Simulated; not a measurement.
H interstitial in fcc Al. Level of theory: PBE, PAW (plane waves to 420 eV).

The input as run:

Input:
```yaml
crystal:
  lattice:
    - [12.12587784, 0.0, 0.0]
    - [0.0, 12.12587784, 0.0]
    - [0.0, 0.0, 12.12587784]
  atoms:
    - { symbol: Al, position: [0.0004423061, 0.0004423061, 0.0006002504] }
    - { symbol: Al, position: [-0.0061458894, 0.1728125561, 0.1605207773] }
    - { symbol: Al, position: [0.1728125561, -0.0061458894, 0.1605207773] }
    - { symbol: Al, position: [0.1662243605, 0.1662243605, 0.0006002504] }
    - { symbol: Al, position: [-0.0061458894, -0.0061458894, 0.3394792227] }
    - { symbol: Al, position: [0.0004423061, 0.1662243605, 0.4993997496] }
    - { symbol: Al, position: [0.1662243605, 0.0004423061, 0.4993997496] }
    - { symbol: Al, position: [0.1728125561, 0.1728125561, 0.3394792227] }
    - { symbol: Al, position: [0.0000264729, 0.0000264729, 0.6667496941] }
    - { symbol: Al, position: [0.0000264729, 0.1666401937, 0.8332503059] }
    - { symbol: Al, position: [0.1666401937, 0.0000264729, 0.8332503059] }
    - { symbol: Al, position: [0.1666401937, 0.1666401937, 0.6667496941] }
    - { symbol: Al, position: [-0.000748196, 0.3354622015, -0.0021288682] }
    - { symbol: Al, position: [0.0000264729, 0.5000830275, 0.1666931396] }
    - { symbol: Al, position: [0.1662243605, 0.332733083, 0.1671089728] }
    - { symbol: Al, position: [0.1666930251, 0.4999041236, 0.0001157195] }
    - { symbol: Al, position: [0.0004423061, 0.332733083, 0.3328910272] }
    - { symbol: Al, position: [-0.0000263584, 0.4999041236, 0.4998842805] }
    - { symbol: Al, position: [0.1674148626, 0.3354622015, 0.5021288682] }
    - { symbol: Al, position: [0.1666401937, 0.5000830275, 0.3333068604] }
    - { symbol: Al, position: [-0.0000263584, 0.3332176138, 0.6665707903] }
    - { symbol: Al, position: [-0.0000831343, 0.5004230312, 0.8329103022] }
    - { symbol: Al, position: [0.1666930251, 0.3332176138, 0.8334292097] }
    - { symbol: Al, position: [0.166749801, 0.5004230312, 0.6670896978] }
    - { symbol: Al, position: [-0.0000263584, 0.6667625431, 0.0001157195] }
    - { symbol: Al, position: [0.0004423061, 0.8339335837, 0.1671089728] }
    - { symbol: Al, position: [0.1666401937, 0.6665836392, 0.1666931396] }
    - { symbol: Al, position: [0.1674148626, 0.8312044651, -0.0021288682] }
    - { symbol: Al, position: [0.0000264729, 0.6665836392, 0.3333068604] }
    - { symbol: Al, position: [-0.000748196, 0.8312044651, 0.5021288682] }
    - { symbol: Al, position: [0.1666930251, 0.6667625431, 0.4998842805] }
    - { symbol: Al, position: [0.1662243605, 0.8339335837, 0.3328910272] }
    - { symbol: Al, position: [-0.0000831343, 0.6662436355, 0.6670896978] }
    - { symbol: Al, position: [-0.0000263584, 0.8334490528, 0.8334292097] }
    - { symbol: Al, position: [0.166749801, 0.6662436355, 0.8329103022] }
    - { symbol: Al, position: [0.1666930251, 0.8334490528, 0.6665707903] }
    - { symbol: Al, position: [0.3354622015, -0.000748196, -0.0021288682] }
    - { symbol: Al, position: [0.332733083, 0.1662243605, 0.1671089728] }
    - { symbol: Al, position: [0.5000830275, 0.0000264729, 0.1666931396] }
    - { symbol: Al, position: [0.4999041236, 0.1666930251, 0.0001157195] }
    - { symbol: Al, position: [0.332733083, 0.0004423061, 0.3328910272] }
    - { symbol: Al, position: [0.3354622015, 0.1674148626, 0.5021288682] }
    - { symbol: Al, position: [0.4999041236, -0.0000263584, 0.4998842805] }
    - { symbol: Al, position: [0.5000830275, 0.1666401937, 0.3333068604] }
    - { symbol: Al, position: [0.3332176138, -0.0000263584, 0.6665707903] }
    - { symbol: Al, position: [0.3332176138, 0.1666930251, 0.8334292097] }
    - { symbol: Al, position: [0.5004230312, -0.0000831343, 0.8329103022] }
    - { symbol: Al, position: [0.5004230312, 0.166749801, 0.6670896978] }
    - { symbol: Al, position: [0.3326521893, 0.3326521893, 0.000681144] }
    - { symbol: Al, position: [0.3332176138, 0.4999041236, 0.1666403082] }
    - { symbol: Al, position: [0.4999041236, 0.3332176138, 0.1666403082] }
    - { symbol: Al, position: [0.4998108631, 0.4998108631, 0.0000873964] }
    - { symbol: Al, position: [0.3354622015, 0.3354622015, 0.3340815293] }
    - { symbol: Al, position: [0.3337430717, 0.5007090475, 0.5004097383] }
    - { symbol: Al, position: [0.5007090475, 0.3337430717, 0.5004097383] }
    - { symbol: Al, position: [0.5004230312, 0.5004230312, 0.3334164676] }
    - { symbol: Al, position: [0.3337430717, 0.3337430717, 0.6673757142] }
    - { symbol: Al, position: [0.333245937, 0.4998108631, 0.8335224702] }
    - { symbol: Al, position: [0.4998108631, 0.333245937, 0.8335224702] }
    - { symbol: Al, position: [0.5000196226, 0.5000196226, 0.6666862893] }
    - { symbol: Al, position: [0.3337430717, 0.6659576191, -0.0004097383] }
    - { symbol: Al, position: [0.3354622015, 0.8312044651, 0.1659184707] }
    - { symbol: Al, position: [0.5004230312, 0.6662436355, 0.1665835324] }
    - { symbol: Al, position: [0.5007090475, 0.832923595, -0.0004097383] }
    - { symbol: Al, position: [0.3332176138, 0.6667625431, 0.3333596918] }
    - { symbol: Al, position: [0.3326521893, 0.8340144774, 0.499318856] }
    - { symbol: Al, position: [0.4998108631, 0.6668558036, 0.4999126036] }
    - { symbol: Al, position: [0.4999041236, 0.8334490528, 0.3333596918] }
    - { symbol: Al, position: [0.333245937, 0.6668558036, 0.6664775298] }
    - { symbol: Al, position: [0.3337430717, 0.832923595, 0.8326242858] }
    - { symbol: Al, position: [0.5000196226, 0.6666470441, 0.8333137107] }
    - { symbol: Al, position: [0.4998108631, 0.8334207297, 0.6664775298] }
    - { symbol: Al, position: [0.6667625431, -0.0000263584, 0.0001157195] }
    - { symbol: Al, position: [0.6665836392, 0.1666401937, 0.1666931396] }
    - { symbol: Al, position: [0.8339335837, 0.0004423061, 0.1671089728] }
    - { symbol: Al, position: [0.8312044651, 0.1674148626, -0.0021288682] }
    - { symbol: Al, position: [0.6665836392, 0.0000264729, 0.3333068604] }
    - { symbol: Al, position: [0.6667625431, 0.1666930251, 0.4998842805] }
    - { symbol: Al, position: [0.8312044651, -0.000748196, 0.5021288682] }
    - { symbol: Al, position: [0.8339335837, 0.1662243605, 0.3328910272] }
    - { symbol: Al, position: [0.6662436355, -0.0000831343, 0.6670896978] }
    - { symbol: Al, position: [0.6662436355, 0.166749801, 0.8329103022] }
    - { symbol: Al, position: [0.8334490528, -0.0000263584, 0.8334292097] }
    - { symbol: Al, position: [0.8334490528, 0.1666930251, 0.6665707903] }
    - { symbol: Al, position: [0.6659576191, 0.3337430717, -0.0004097383] }
    - { symbol: Al, position: [0.6662436355, 0.5004230312, 0.1665835324] }
    - { symbol: Al, position: [0.8312044651, 0.3354622015, 0.1659184707] }
    - { symbol: Al, position: [0.832923595, 0.5007090475, -0.0004097383] }
    - { symbol: Al, position: [0.6667625431, 0.3332176138, 0.3333596918] }
    - { symbol: Al, position: [0.6668558036, 0.4998108631, 0.4999126036] }
    - { symbol: Al, position: [0.8340144774, 0.3326521893, 0.499318856] }
    - { symbol: Al, position: [0.8334490528, 0.4999041236, 0.3333596918] }
    - { symbol: Al, position: [0.6668558036, 0.333245937, 0.6664775298] }
    - { symbol: Al, position: [0.6666470441, 0.5000196226, 0.8333137107] }
    - { symbol: Al, position: [0.832923595, 0.3337430717, 0.8326242858] }
    - { symbol: Al, position: [0.8334207297, 0.4998108631, 0.6664775298] }
    - { symbol: Al, position: [0.6668558036, 0.6668558036, 0.0000873964] }
    - { symbol: Al, position: [0.6667625431, 0.8334490528, 0.1666403082] }
    - { symbol: Al, position: [0.8334490528, 0.6667625431, 0.1666403082] }
    - { symbol: Al, position: [0.8340144774, 0.8340144774, 0.000681144] }
    - { symbol: Al, position: [0.6662436355, 0.6662436355, 0.3334164676] }
    - { symbol: Al, position: [0.6659576191, 0.832923595, 0.5004097383] }
    - { symbol: Al, position: [0.832923595, 0.6659576191, 0.5004097383] }
    - { symbol: Al, position: [0.8312044651, 0.8312044651, 0.3340815293] }
    - { symbol: Al, position: [0.6666470441, 0.6666470441, 0.6666862893] }
    - { symbol: Al, position: [0.6668558036, 0.8334207297, 0.8335224702] }
    - { symbol: Al, position: [0.8334207297, 0.6668558036, 0.8335224702] }
    - { symbol: Al, position: [0.832923595, 0.832923595, 0.6673757142] }
    - { symbol: H, position: [0.0833333333, 0.0833333333, 0.25] }
  host:
    repeats: [3, 3, 3]
    atoms:
      - { symbol: Al, position: [0.0, 0.0, 0.0] }
      - { symbol: Al, position: [0.0, 0.5, 0.5] }
      - { symbol: Al, position: [0.5, 0.0, 0.5] }
      - { symbol: Al, position: [0.5, 0.5, 0.0] }
basis:
  ecutwfc: 420
  ecutrho_ratio: 4
  xc_grid: 2
kpoints:
  mp_grid: { grid: [4, 4, 4], shift: [0.5, 0.5, 0.5] }
hamiltonian:
  xc: pbe
  dispersion: none
  pseudopotentials: { kind: paw }
scf:
  n_extra_bands: 42
  occupations: { method: fermi_dirac, width: 0.05 }
checkpoint:
  read: qp0m0.run
  write: qp0m0.mesh.run
  write_every: 1000
  write_wavefunctions: false
output:
  forces: true
  eigenvalues: true
  eigenstates:
    kpoints:
      - [0.0, 0.0, 0.0]
    e_range: [-1.0, 1.0]
    localisation: true
```

Program output, shortened and rounded:

```
WARN dft: RAYON_NUM_THREADS=8 ignored (pool sized by the plan → 8); use --threads N
Pseudopotentials: kind: paw
Pseudopotential: Al, paw, valence charge 3
Pseudopotential: H, paw, valence charge 1
Functional definition: PBE
Crystal: 109 atoms, lattice volume = 1782.952 Å³
Basis set: ecut = 420 eV, 34889 PW (Γ), exchange–correlation on 180×180×180 points (8 copies of the dense FFT grid, shifted against one another)
Bands: 205, of which v1, the nominal top of the filled ones, is band 163 counted from 1 (162 counted from 0)
Symmetry: 24 space group operations
Space group: P-43m (ITA 215), of the structure as read, at distance tolerance 1.2e-4 Å
k-points: 4 of 64 (time reversal used)
Initial density: read from a saved state, or passed on in memory by an earlier SCF of this step, an earlier step, the calling program or the single point that …
Stability of the state it starts from, as read at its close in the unpolarized treatment …
Initial wavefunctions: pseudopotential atomic-orbital guess
Eigensolver: davidson
Functional: x = pbe(κ = 0.804, μ = 0.219515), c = pbe(β = 0.066725)
iter 1 solved again at ethr=2.14e-8 eV; its pass at ethr=3.10e-3 eV (dr2=6.97e-5 eV) is discarded
SCF iter   1: F=—  HF=-58065.453307 eV  |F-HF|=—  |Δ(HF+E_count)|=         —  Δρ=7.70e-7  dr2=1.32e-8  ethr=2.14e-8  ⟨swp⟩=4.8  Hψ=6704  notcnv=0
all-band conjugate gradients solve this SCF's bands
preconditioner: auto → Kerker (q_TF=auto, 2.054 Å⁻¹)
SCF iter   2: F=-58065.453305 eV  HF=-58065.453305 eV  |F-HF|=3.93e-10  |Δ(HF+E_count)|=   1.54e-6  Δρ=4.83e-7  dr2=4.09e-9  ethr=4.07e-12  ⟨swp⟩=12.8  Hψ=3401  notcnv=0
SCF 1 converged in 2 iterations: F = -58065.453305 eV  dr2 = 4.09e-9
NSCF: frozen V_eff on 1 k-points
SCF converged after 2 iterations
Stability not checked: this state was not tested for a lower state beside it, because too few of the mixer's solves of this state at the end of the SCF gave a …
Free energy (F): -58065.453305 eV
Harris-Foulkes:  -58065.453305 eV  (|F-HF|=3.93e-10)
Internal energy: -58065.059322 eV  (E = F + TS)
E sigma→0 (E₀):  -58065.256314 eV
Entropy (-TS):   -0.393983 eV (-3.615 meV/atom)
Fermi energy:    7.991144 eV
--- Per-component energies (eV) ---
  E_band       = 1141.953893
  E_kinetic    = 2476.055113
  E_local      = 1055.724160  (includes V_loc(G=0)·N_el)
  E_nonlocal   = 1115.504261
  E_hartree    = 15.663260
  E_xc         = -4301.276478
  E_vxc        = -3140.696582  (∫ρ·V_xc dr)
  E_paw        = -50472.956857  (= ΣΔE_a)
  E_vpaw       = -395.958160  (= ΣTr[D̂ρ^β])
  E_aug_tail   = -0.001444  (compensation charges beyond the density's cutoff)
  E_ewald      = -7953.771338
  E_smearing   = -0.393983  (= −TS)
  E_closure    = -0.000000  (closes the sum)
  Σ components = -58065.453305   (vs F -58065.453305, Δ=0.00e0)
  [band-id]    e_kinetic+e_local+e_nonlocal+2·e_hartree+e_vxc+e_vpaw+e_augmentation_tail = 1141.953869   (vs E_band 1141.953893, Δ=-2.45e-5)
--- Forces (eV/Å), atoms counted from 1 ---
  atom   1  Al     0.00070506     0.00070506     0.00733664
  atom   2  Al    -0.00055115     0.00055115    -0.00055115
  atom   3  Al     0.00055115    -0.00055115    -0.00055115
  atom   4  Al    -0.00070506    -0.00070506     0.00733664
  atom   5  Al    -0.00055115    -0.00055115     0.00055115
  atom   6  Al     0.00070506    -0.00070506    -0.00733664
  atom   7  Al    -0.00070506     0.00070506    -0.00733664
  atom   8  Al     0.00055115     0.00055115     0.00055115
  atom   9  Al    -0.00364623    -0.00364623     0.00027087
  atom  10  Al    -0.00364623     0.00364623    -0.00027087
  atom  11  Al     0.00364623    -0.00364623    -0.00027087
  atom  12  Al     0.00364623     0.00364623     0.00027087
  atom  13  Al    -0.00394284    -0.00259862     0.00259862
  atom  14  Al    -0.00364623     0.00027087    -0.00364623
  atom  15  Al    -0.00070506    -0.00733664     0.00070506
  atom  16  Al    -0.00141652     0.00296206     0.00169565
  atom  17  Al     0.00070506    -0.00733664    -0.00070506
  atom  18  Al     0.00141652     0.00296206    -0.00169565
  atom  19  Al     0.00394284    -0.00259862    -0.00259862
  atom  20  Al     0.00364623     0.00027087     0.00364623
  atom  21  Al     0.00141652    -0.00169565     0.00296206
  atom  22  Al    -0.00074397    -0.00056454     0.00056454
  atom  23  Al    -0.00141652    -0.00169565    -0.00296206
  atom  24  Al     0.00074397    -0.00056454    -0.00056454
  atom  25  Al     0.00141652    -0.00296206     0.00169565
  atom  26  Al     0.00070506     0.00733664     0.00070506
  atom  27  Al     0.00364623    -0.00027087    -0.00364623
  atom  28  Al     0.00394284     0.00259862     0.00259862
  atom  29  Al    -0.00364623    -0.00027087     0.00364623
  atom  30  Al    -0.00394284     0.00259862    -0.00259862
  atom  31  Al    -0.00141652    -0.00296206    -0.00169565
  atom  32  Al    -0.00070506     0.00733664    -0.00070506
  atom  33  Al    -0.00074397     0.00056454    -0.00056454
  atom  34  Al     0.00141652     0.00169565    -0.00296206
  atom  35  Al     0.00074397     0.00056454     0.00056454
  atom  36  Al    -0.00141652     0.00169565     0.00296206
  atom  37  Al    -0.00259862    -0.00394284     0.00259862
  atom  38  Al    -0.00733664    -0.00070506     0.00070506
  atom  39  Al     0.00027087    -0.00364623    -0.00364623
  atom  40  Al     0.00296206    -0.00141652     0.00169565
  atom  41  Al    -0.00733664     0.00070506    -0.00070506
  atom  42  Al    -0.00259862     0.00394284    -0.00259862
  atom  43  Al     0.00296206     0.00141652    -0.00169565
  atom  44  Al     0.00027087     0.00364623     0.00364623
  atom  45  Al    -0.00169565     0.00141652     0.00296206
  atom  46  Al    -0.00169565    -0.00141652    -0.00296206
  atom  47  Al    -0.00056454    -0.00074397     0.00056454
  atom  48  Al    -0.00056454     0.00074397    -0.00056454
  atom  49  Al    -0.00092758    -0.00092758     0.00092758
  atom  50  Al    -0.00169565     0.00296206     0.00141652
  atom  51  Al     0.00296206    -0.00169565     0.00141652
  atom  52  Al     0.00039207     0.00039207     0.00299406
  atom  53  Al    -0.00259862    -0.00259862     0.00394284
  atom  54  Al    -0.00158874    -0.00122710    -0.00158874
  atom  55  Al    -0.00122710    -0.00158874    -0.00158874
  atom  56  Al    -0.00056454    -0.00056454     0.00074397
  atom  57  Al    -0.00158874    -0.00158874    -0.00122710
  atom  58  Al    -0.00299406     0.00039207    -0.00039207
  atom  59  Al     0.00039207    -0.00299406    -0.00039207
  atom  60  Al    -0.00295505    -0.00295505    -0.00295505
  atom  61  Al    -0.00158874     0.00122710     0.00158874
  atom  62  Al    -0.00259862     0.00259862    -0.00394284
  atom  63  Al    -0.00056454     0.00056454    -0.00074397
  atom  64  Al    -0.00122710     0.00158874     0.00158874
  atom  65  Al    -0.00169565    -0.00296206    -0.00141652
  atom  66  Al    -0.00092758     0.00092758    -0.00092758
  atom  67  Al     0.00039207    -0.00039207    -0.00299406
  atom  68  Al     0.00296206     0.00169565    -0.00141652
  atom  69  Al    -0.00299406    -0.00039207     0.00039207
  atom  70  Al    -0.00158874     0.00158874     0.00122710
  atom  71  Al    -0.00295505     0.00295505     0.00295505
  atom  72  Al     0.00039207     0.00299406     0.00039207
  atom  73  Al    -0.00296206     0.00141652     0.00169565
  atom  74  Al    -0.00027087     0.00364623    -0.00364623
  atom  75  Al     0.00733664     0.00070506     0.00070506
  atom  76  Al     0.00259862     0.00394284     0.00259862
  atom  77  Al    -0.00027087    -0.00364623     0.00364623
  atom  78  Al    -0.00296206    -0.00141652    -0.00169565
  atom  79  Al     0.00259862    -0.00394284    -0.00259862
  atom  80  Al     0.00733664    -0.00070506    -0.00070506
  atom  81  Al     0.00056454    -0.00074397    -0.00056454
  atom  82  Al     0.00056454     0.00074397     0.00056454
  atom  83  Al     0.00169565     0.00141652    -0.00296206
  atom  84  Al     0.00169565    -0.00141652     0.00296206
  atom  85  Al     0.00122710    -0.00158874     0.00158874
  atom  86  Al     0.00056454    -0.00056454    -0.00074397
  atom  87  Al     0.00259862    -0.00259862    -0.00394284
  atom  88  Al     0.00158874    -0.00122710     0.00158874
  atom  89  Al    -0.00296206    -0.00169565    -0.00141652
  atom  90  Al    -0.00039207     0.00039207    -0.00299406
  atom  91  Al     0.00092758    -0.00092758    -0.00092758
  atom  92  Al     0.00169565     0.00296206    -0.00141652
  atom  93  Al    -0.00039207    -0.00299406     0.00039207
  atom  94  Al     0.00295505    -0.00295505     0.00295505
  atom  95  Al     0.00158874    -0.00158874     0.00122710
  atom  96  Al     0.00299406     0.00039207     0.00039207
  atom  97  Al    -0.00039207    -0.00039207     0.00299406
  atom  98  Al    -0.00296206     0.00169565     0.00141652
  atom  99  Al     0.00169565    -0.00296206     0.00141652
  atom 100  Al     0.00092758     0.00092758     0.00092758
  atom 101  Al     0.00056454     0.00056454     0.00074397
  atom 102  Al     0.00122710     0.00158874    -0.00158874
  atom 103  Al     0.00158874     0.00122710    -0.00158874
  atom 104  Al     0.00259862     0.00259862     0.00394284
  atom 105  Al     0.00295505     0.00295505    -0.00295505
  atom 106  Al    -0.00039207     0.00299406    -0.00039207
  atom 107  Al     0.00299406    -0.00039207    -0.00039207
  atom 108  Al     0.00158874     0.00158874    -0.00122710
  atom 109  H     -0.00000000    -0.00000000    -0.00000000
  max |Σ_I F_I| component: 5.64e-18 eV/Å
--- Band table (eV) ---
  k-point 0: bands = [bands 152 to 173 of 205] ["7.3946", "7.4057", "7.4057", "7.7118", "7.7649", "7.7649", "7.7790", "7.7790", "7.7828", "7.9252", "8.0067", "8.0067", "8.0478", "8.1025", "8.1025", "8.1104", "8.1148", "8.1148", "8.1872", "8.1875", "8.1875", "8.5241"]
  k-point 1: bands = [bands 152 to 173 of 205] ["7.4205", "7.4281", "7.5603", "7.6030", "7.6428", "7.6644", "7.7979", "7.8504", "7.8584", "7.8723", "7.8876", "7.8972", "7.9516", "7.9710", "8.0232", "8.0683", "8.0715", "8.0781", "8.0786", "8.1029", "8.1151", "8.1232"]
  k-point 2: bands = [bands 152 to 173 of 205] ["7.2872", "7.3118", "7.3173", "7.4848", "7.5269", "7.5418", "7.5456", "7.8546", "7.8910", "7.9210", "8.1122", "8.1725", "8.1881", "8.2006", "8.2148", "8.2314", "8.2380", "8.3988", "8.4207", "8.4295", "8.4513", "8.4596"]
  k-point 3: bands = [bands 152 to 173 of 205] ["7.6897", "7.8160", "7.8160", "7.8241", "7.8404", "7.8404", "7.8413", "7.8481", "7.8481", "8.0420", "8.0875", "8.0875", "8.2720", "8.3111", "8.3111", "8.4143", "8.4743", "8.4804", "8.4804", "8.4936", "8.4936", "8.5221"]
```
